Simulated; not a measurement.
Defect calculation: S_P in zinc-blende AlP

Level of theory: PBE, PAW (plane waves to 420 eV). Cell: 64 sites, 2×2×2; final energies on a 2×2×2 shifted mesh. Site at the start: the P site. Charged cells carry a point-charge image correction with potential alignment at far atoms. Dielectric constants: PBE linear response of the host. Host gap at this level: 1.63 eV. These values are not converged in cell size to better than tenths of an eV. The semilocal functional narrows the gap, so deep levels can fall outside it. Spin–orbit coupling is left out. Each state is the lowest found from its start.

```tsv
charge	moment (μB)	largest move off a lattice site (Å)	image correction with alignment (eV)
+1	not spin-polarised	0.07	0.17
0*	1.0	0.09	–
−1*	not spin-polarised	0.10	–
```

* At this level the carrier isn't localised at the defect: at charge 0 electrons occupy the conduction band; at charge −1 electrons occupy the conduction band. Such a state is shallow or no state of the defect, and this cell gives it no level.

Only one start was run for each charge, and each stayed close to the lattice sites. A strongly distorted (DX-type) state at charge −1 isn't ruled out.

Flagged in the runs: a doubtful potential alignment.
